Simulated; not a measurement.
Effective masses and thermopower of AlN (R3m)

```
AlN
1.0
   -0.05550     2.14572     2.14572
    2.14572    -0.05550     2.14572
    2.14572     2.14572    -0.05550
Al N
1 1
Direct
  0.99791   0.99791   0.99791
  0.25209   0.25209   0.25209
```

These are r2SCAN with spin-orbit coupling, rigid bands (plane waves, PAW) values and carry that method's errors. Condition of this run: uniaxial stress along [111] of 13.5 GPa (compression positive) (the target of the relaxation). Cell: cell and atoms relaxed with PBEsol, then loaded as said.

The band gap comes out as 3.69 eV. The electron conductivity mass (300 K, dilute) is 0.38 mₑ and the hole conductivity mass (300 K, dilute) is 1.00 mₑ, both averaged over directions; under this load the holes are much lighter along [111] than across it. The effective density of states N_c (300 K) is 1.7e19 cm⁻³ and the effective density of states N_v (300 K) comes out as 6.0e19 cm⁻³. The density-of-states mass, electrons comes out as 0.77 mₑ. The density-of-states mass, holes is 1.79 mₑ and the Seebeck coefficient, n-type 1e19 cm⁻³, 300 K comes out as -269 μV/K. The best n-type power factor at 300 K for τ = 10 fs (along a cubic axis; densities from 1e16 to 1e21 cm⁻³ tried, whether or not they can be reached) comes out as 7.7 μW/(cm·K²) at 1e20 cm⁻³. The Seebeck coefficient, p-type 1e19 cm⁻³, 300 K is 391 μV/K.

Rigid bands; masses and Seebeck coefficients take one relaxation time τ for all states and one kind of carrier; polarons and phonon drag are left out. Geometry: cell and atoms relaxed with PBEsol.

This is zinc-blende AlN, whose symmetry the load along [111] lowers to R3m. The form stable at room temperature and pressure is wurtzite (space group No. 186).
